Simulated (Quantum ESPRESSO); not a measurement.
# Worked example: self-consistent single point of CsSnI3 (yellow non-perovskite phase, Pnma, 20 atoms in the cell) in Quantum ESPRESSO

Method: PBE, PseudoDojo standard norm-conserving (PBE) pseudopotentials (plane waves; Quantum ESPRESSO 7.5).

The input file:

```fortran
&control
  calculation = 'scf',
  prefix = 'scf',
  outdir = './out',
  pseudo_dir = './',
  tprnfor = .true.,
  tstress = .true.,
/
&system
  ibrav = 0,
  nat = 20,
  ntyp = 3,
  ecutwfc = 75,
  occupations = 'fixed',
  nbnd = 90,
/
&electrons
  conv_thr = 1e-10,
  mixing_beta = 0.4,
/
ATOMIC_SPECIES
Cs   132.9055  Cs.upf
Sn   118.7100  Sn.upf
I    126.9045  I.upf
ATOMIC_POSITIONS crystal
Cs    0.58415000    0.25000000    0.16990000
Cs    0.41585000    0.75000000    0.83010000
Cs    0.91585000    0.75000000    0.66990000
Cs    0.08415000    0.25000000    0.33010000
Sn    0.84136000    0.25000000    0.93810000
Sn    0.15864000    0.75000000    0.06190000
Sn    0.65864000    0.75000000    0.43810000
Sn    0.34136000    0.25000000    0.56190000
I     0.52685000    0.75000000    0.61560000
I     0.47315000    0.25000000    0.38440000
I     0.97315000    0.25000000    0.11560000
I     0.02685000    0.75000000    0.88440000
I     0.79401000    0.75000000    0.29136000
I     0.20599000    0.25000000    0.70864000
I     0.70599000    0.25000000    0.79136000
I     0.29401000    0.75000000    0.20864000
I     0.66611000    0.75000000    0.99863000
I     0.33389000    0.25000000    0.00137000
I     0.83389000    0.25000000    0.49863000
I     0.16611000    0.75000000    0.50137000
K_POINTS automatic
2 3 1  0 0 0
CELL_PARAMETERS angstrom
  10.35498300     0.00000000     0.00000000
   0.00000000     4.67324500     0.00000000
   0.00000000     0.00000000    17.55321100
```

Output, abridged:

```
     Message from routine setup:
     using ibrav=0 with symmetry is DISCOURAGED, use correct ibrav instead
     G-vector sticks info
     --------------------
     sticks:   dense  smooth     PW     G-vecs:    dense   smooth      PW
     Sum        4131    4131   1103               503097   503097   69429

     bravais-lattice index     =            0
     lattice parameter (alat)  =      19.5681  a.u.
     unit-cell volume          =    5732.1971 (a.u.)^3
     number of atoms/cell      =           20
     number of atomic types    =            3
     number of electrons       =       176.00
     number of Kohn-Sham states=           90
     kinetic-energy cutoff     =      75.0000  Ry
     charge density cutoff     =     300.0000  Ry
     scf convergence threshold =      1.0E-10
     mixing beta               =       0.4000
     number of iterations used =            8  plain     mixing
     Exchange-correlation= PBE
                           (   1   4   3   4   0   0   0)

     crystal axes: (cart. coord. in units of alat)
               a(1) = (   1.000000   0.000000   0.000000 )
               a(2) = (   0.000000   0.451304   0.000000 )
               a(3) = (   0.000000   0.000000   1.695146 )

     reciprocal axes: (cart. coord. in units 2 pi/alat)
               b(1) = (  1.000000  0.000000  0.000000 )
               b(2) = (  0.000000  2.215801  0.000000 )
               b(3) = (  0.000000  0.000000  0.589920 )

     ./Cs.upf
     Pseudo is Norm-conserving + core correction, Zval =  9.0
     Using radial grid of 2414 points,  8 beta functions with:

     ./Sn.upf
     Pseudo is Norm-conserving + core correction, Zval = 14.0
     Using radial grid of 1640 points,  8 beta functions with:

     ./I.upf
     Pseudo is Norm-conserving + core correction, Zval =  7.0
     Using radial grid of 1188 points,  8 beta functions with:

     atomic species   valence    mass     pseudopotential
   [... lines left out ...]
        12        I      tau(  12) = (   0.0268500   0.3384780   1.4991874  )
        13        I      tau(  13) = (   0.7940100   0.3384780   0.4938978  )
        14        I      tau(  14) = (   0.2059900   0.1128260   1.2012485  )
        15        I      tau(  15) = (   0.7059900   0.1128260   1.3414710  )
        16        I      tau(  16) = (   0.2940100   0.3384780   0.3536753  )
        17        I      tau(  17) = (   0.6661100   0.3384780   1.6928239  )
        18        I      tau(  18) = (   0.3338900   0.1128260   0.0023224  )
        19        I      tau(  19) = (   0.8338900   0.1128260   0.8452508  )
        20        I      tau(  20) = (   0.1661100   0.3384780   0.8498955  )

     number of k points=     4
                       cart. coord. in units 2pi/alat
        k(    1) = (   0.0000000   0.0000000   0.0000000), wk =   0.3333333
        k(    2) = (   0.0000000   0.7386005   0.0000000), wk =   0.6666667
        k(    3) = (  -0.5000000   0.0000000   0.0000000), wk =   0.3333333
        k(    4) = (  -0.5000000   0.7386005   0.0000000), wk =   0.6666667

     Dense  grid:   503097 G-vectors     FFT dimensions: ( 108,  50, 192)

     Initial potential from superposition of free atoms

     starting charge     175.8403, renormalised to     176.0000
     Self-consistent Calculation

     iteration #  1     ecut=    75.00 Ry     beta= 0.40
     Davidson diagonalization with overlap
     ethr =  1.00E-02,  avg # of iterations =  2.5

     Threshold (ethr) on eigenvalues was too large:
     Diagonalizing with lowered threshold

     Davidson diagonalization with overlap
     ethr =  2.25E-04,  avg # of iterations =  4.0

     total energy              =   -1129.52027901 Ry
     estimated scf accuracy    <       0.34246547 Ry

     iteration #  2     ecut=    75.00 Ry     beta= 0.40
     Davidson diagonalization with overlap
     ethr =  1.95E-04,  avg # of iterations =  3.0

     total energy              =   -1129.60133685 Ry
     estimated scf accuracy    <       0.05426843 Ry

     iteration #  3     ecut=    75.00 Ry     beta= 0.40
     Davidson diagonalization with overlap
     ethr =  3.08E-05,  avg # of iterations =  4.5

     total energy              =   -1129.61142552 Ry
     estimated scf accuracy    <       0.00731131 Ry

   [... 9 blocks of this kind left out ...]

     iteration # 13     ecut=    75.00 Ry     beta= 0.40
     Davidson diagonalization with overlap
     ethr =  2.30E-13,  avg # of iterations =  7.0

     total energy              =   -1129.61355709 Ry
     estimated scf accuracy    <          1.0E-09 Ry

     iteration # 14     ecut=    75.00 Ry     beta= 0.40
     Davidson diagonalization with overlap
     ethr =  2.30E-13,  avg # of iterations =  3.8
     End of self-consistent calculation

          k = 0.0000 0.0000 0.0000 ( 62887 PWs)   bands (ev):

   -16.6746 -16.6744 -16.6738 -16.6738 -16.6705 -16.6705 -16.6700 -16.6700
   -16.6623 -16.6622 -16.6622 -16.6622 -16.6609 -16.6605 -16.6599 -16.6596
   -16.6490 -16.6485 -16.6473 -16.6464 -16.6463 -16.6463 -16.6442 -16.6442
    -8.0844  -8.0484  -7.8624  -7.7791  -7.6352  -7.6218  -7.6139  -7.5778
    -7.4885  -7.4389  -7.4169  -7.3362  -3.5362  -3.5333  -3.5230  -3.5092
    -3.4941  -3.4498  -3.4208  -3.4135  -3.4123  -3.4100  -3.3985  -3.3954
    -1.9324  -1.9169  -1.8803  -1.7619   0.7972   1.0479   1.4655   1.7048
     1.7205   1.8000   1.8737   1.8849   2.0101   2.1037   2.1058   2.1098
     2.1871   2.4059   2.5189   2.6020   2.6775   2.7132   2.7380   2.7401
     2.7522   2.7757   2.8892   2.9806   3.0109   3.0860   3.1045   3.1320
     3.2028   3.2121   3.2604   3.3464   3.4085   3.5610   3.7757   4.1673
     6.4318   6.5040

          k = 0.0000 0.7386 0.0000 ( 62858 PWs)   bands (ev):

   -16.6754 -16.6754 -16.6752 -16.6751 -16.6732 -16.6732 -16.6729 -16.6729
   -16.6615 -16.6615 -16.6610 -16.6610 -16.6568 -16.6568 -16.6559 -16.6558
   -16.6466 -16.6466 -16.6456 -16.6456 -16.6352 -16.6349 -16.6339 -16.6335
    -7.8367  -7.8074  -7.6889  -7.6377  -7.5277  -7.5228  -7.4925  -7.4739
    -7.4669  -7.4478  -7.4441  -7.4196  -3.6727  -3.6676  -3.5950  -3.5888
    -3.5061  -3.5015  -3.4987  -3.4980  -3.4798  -3.4684  -3.4613  -3.4607
    -2.2700  -2.2335  -2.1470  -2.1259   0.9011   0.9466   0.9893   1.0009
     1.1921   1.2556   1.4177   1.4709   1.4783   1.5924   1.7984   1.8768
     2.0309   2.2171   2.3516   2.4166   2.4650   2.5222   2.5803   2.6424
     2.6486   2.7219   2.7452   2.7671   2.8050   2.8121   2.9117   2.9426
     3.0276   3.1403   3.1431   3.2348   3.6583   3.9642   4.0538   4.2984
     7.1943   7.2260

   [... 2 blocks of this kind left out ...]

     highest occupied, lowest unoccupied level (ev):     4.2984    6.3124

!    total energy              =   -1129.61355709 Ry
     estimated scf accuracy    <          3.1E-11 Ry

     The total energy is the sum of the following terms:
   [... lines left out ...]
     atom    8 type  2   force =     0.00651499    0.00000000   -0.00873864
     atom    9 type  3   force =     0.00768134    0.00000000    0.00553915
     atom   10 type  3   force =    -0.00768134   -0.00000000   -0.00553915
     atom   11 type  3   force =    -0.00768134    0.00000000    0.00553915
     atom   12 type  3   force =     0.00768134    0.00000000   -0.00553915
     atom   13 type  3   force =     0.00681007    0.00000000   -0.01177996
     atom   14 type  3   force =    -0.00681007    0.00000000    0.01177996
     atom   15 type  3   force =    -0.00681007   -0.00000000   -0.01177996
     atom   16 type  3   force =     0.00681007    0.00000000    0.01177996
     atom   17 type  3   force =    -0.00817517    0.00000000    0.00505591
     atom   18 type  3   force =     0.00817517    0.00000000   -0.00505591
     atom   19 type  3   force =     0.00817517   -0.00000000    0.00505591
     atom   20 type  3   force =    -0.00817517    0.00000000   -0.00505591

     Total force =     0.044099     Total SCF correction =     0.000015

          total   stress  (Ry/bohr**3)                   (kbar)     P=       19.45
   0.00013159   0.00000000   0.00000000           19.36        0.00        0.00
   0.00000000   0.00013026   0.00000000            0.00       19.16        0.00
   0.00000000   0.00000000   0.00013474            0.00        0.00       19.82

   JOB DONE.
```

The run converged in 14 iterations.

The starting cell comes from a database of computed structures (which also holds hypothetical and non-ambient phases and stackings), without a prior relaxation at this level. Its lattice was rescaled by a random factor within 2.5 % of one. Spin-orbit coupling is off.

Cost on one core of a shared machine: roughly 10 min.
